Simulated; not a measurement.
Structures of equal composition on the (111) surface of fcc Al: a pseudomorphic layer of Re in the host's stacking; a pseudomorphic layer of Re in the other hollow. The slabs share one bottom face, and each structure is named by its start. These are constructed structures in small cells; real faces may alloy, dewet or reconstruct in larger ones, and not all known structures of the face are among them. Slabs of about 12 Å, Fermi-Dirac smearing of 0.1 eV. Bottom of the slabs: a bare face, its two planes held. Relaxed from the named starts with such symmetry as they have, on meshes of like density; energies extrapolated to zero smearing; spin only where a row says so; no spin-orbit coupling, no U. Brackets mark spin-polarised runs, whose order is one that fits the cell.

The numbers are results of PBE (plane waves to 420 eV, PAW), not measurements.

Problem. Rank these by energy per 1x1 cell (lowest first), as PBE gives it.

Solution. a pseudomorphic layer of Re in the host's stacking (0.000 eV), a pseudomorphic layer of Re in the other hollow (0.107 eV)
